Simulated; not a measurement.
## Response to strain in CsPbBr3

Take CsPbBr₃ in the cubic perovskite structure (space group Pm-3m, No. 221; a = 5.770 Å) as the base. Axes: x, y, z lie along the cube axes.

Strains are applied to the cell and any free atomic positions relax; under biaxial strain the out-of-plane vector relaxes too.

Level of theory: plane-wave PAW DFT at the LDA level (unnamed code 420 eV), spin-orbit coupling left out.

| biaxial strain, plane normal [001], relaxed out of plane (%) | band gap (eV) |
|---|---|
| -3 | 0.67 |
| -2.4 | 0.78 |
| -1.8 | 0.88 |
| -1.2 | ? |
| -0.6 | 1.08 |
| 0 | 1.17 |

Fit E_g = E₀ + Dε (ε in %) to the rows shown and predict the withheld row.

Least squares on the printed values gives E₀ = 1.18 eV, D = 166 meV per % of strain (largest residual 0.01 eV); this predicts 0.98 eV, and the run gives 0.98 eV, in agreement.

Spin-orbit coupling, missing from the scalar runs, can matter with Pb. Stability against distortions was not tested. Many cubic perovskites are stable only at high temperature; tilts and polar distortions were not tested. This is not the structure that CsPbBr3 has at room temperature and ambient pressure.
